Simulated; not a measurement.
**MoSe2: element substitutions**

Take MoSe2 in the 2H-MoS2 type structure (space group P6_3/mmc, No. 194; layered, stacked along the Cartesian z axis) as the base.

```yaml
crystal:
  lattice:
    - [3.22765, 0.00000, 0.00000]
    - [-1.61383, 2.79523, 0.00000]
    - [0.00000, 0.00000, 12.34574]
  atoms:
    - { symbol: Mo, position: [0.33333, 0.66667, 0.25000] }
    - { symbol: Mo, position: [0.66667, 0.33333, 0.75000] }
    - { symbol: Se, position: [0.33333, 0.66667, 0.61469] }
    - { symbol: Se, position: [0.66667, 0.33333, 0.11469] }
    - { symbol: Se, position: [0.66667, 0.33333, 0.38531] }
    - { symbol: Se, position: [0.33333, 0.66667, 0.88531] }
```

Each row replaces one element on all its sites; cell and atoms are relaxed.

All numbers come from PBEsol-D3(BJ), PAW, 420 eV (no SOC), earlier PAW set.

```
change   c/a ratio  band gap  lattice parameter a
-------  ---------  --------  -------------------
base         3.825   0.54 eV             322.8 pm
Se → Pt      4.804      zero             276.5 pm
Mo → Ru      3.398      zero             335.0 pm
Se → Te      3.882   0.33 eV             343.4 pm
```

Spin-orbit coupling, missing from the scalar runs, can matter with Te. Stability against distortions was not tested. As relaxed here, MoPt2 and RuSe2 are hypothetical phases, not in the database extracts checked. The final runs are not spin-polarised. MoPt2 changed shape or symmetry markedly on relaxing and may have left the parent's structure type. RuSe2 has a high density of states at the Fermi level and may be magnetic at this level.
